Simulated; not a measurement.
Consider RbBr in the rock salt structure (space group Fm-3m, No. 225; a = 6.843 Å). Axes: x, y, z lie along the cube axes.

Method: PBEsol (plane waves to 420 eV, PAW, spin-orbit coupling left out).

Perturbation: uniaxial strain ε_zz = −1.00 %, all other strain components held at zero; the atoms relax in the strained cell.

Q: Predict the stress tensor and what it implies for the stiffness.

A: Stress of the strained cell less that of the base (GPa, compression positive):
```
   0.04    0.00    0.00
   0.00    0.04    0.00
   0.00    0.00    0.36
```

Then −Δσ_ii/ε with ε = -0.0100 gives relaxed-ion elastic constants: C33 ≈ 36 GPa.

Stability against distortions was not tested.

The program is a code for electronic structure.
